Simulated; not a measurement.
For Ge3N4 (β phase, P6₃/m, No. 176), PBE (plane waves, PAW) gives:

- lattice constant a: 8.130 Å
- c axis length: 3.114 Å
- enthalpy of formation: 0.000 eV/atom

**Question.** What does PBE-D4 (PAW) give for the same quantities?

**Answer.** 
- lattice constant a: 8.072 Å (drops by 0.7 %)
- lattice parameter c: 3.095 Å (drops by 0.6 %)
- formation enthalpy: -0.144 eV/atom (moves by -0.144 eV/atom)

Changes are worked out from the printed values.

Unless a cell is named, each level is at its own relaxed cell (PBE 12.73, PBE-D4 12.47 Å³/atom).

Caveats: a second code gives formation enthalpies about 0.08 eV per N atom lower, so the sign of the near-zero PBE value is not settled. The relaxation could not lower the start's symmetry, so the cell can be a saddle point above a distorted one (PBE, PBE-D4). The program's density-functional and Hartree–Fock values are scalar-relativistic unless marked +SOC, with PAW data made under PBE.
